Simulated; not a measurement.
```yaml
crystal:
  lattice:
    - [3.78213, 0.00000, 0.00000]
    - [-1.89107, 3.27542, 0.00000]
    - [0.00000, 0.00000, 6.20780]
  atoms:
    - { symbol: Zn, position: [0.33333, 0.66667, 0.00042] }
    - { symbol: Zn, position: [0.66667, 0.33333, 0.50042] }
    - { symbol: S, position: [0.33333, 0.66667, 0.37458] }
    - { symbol: S, position: [0.66667, 0.33333, 0.87458] }
```

Computed with r2SCAN with spin-orbit coupling, rigid bands (plane waves, PAW). Cell: cell and atoms relaxed with PBEsol.

Question: What conductivity effective mass do dilute holes have at 300 K?

Answer: 1.02 (x), 1.02 (y), 1.50 (z) mₑ.

Question: What conductivity effective mass do dilute electrons have at 300 K?

Answer: 0.22 (x), 0.22 (y), 0.189 (z) mₑ.

Question: And the band gap?

Answer: 2.85 eV at this level; semilocal functionals usually fall short of the measured gap.

Rigid bands, one relaxation time for all states, no polarons. Geometry: cell and atoms relaxed with PBEsol.

ZnS (P6_3mc) is not the form stable at room temperature and pressure; it is a metastable, high-pressure, high- or low-temperature or hypothetical form.
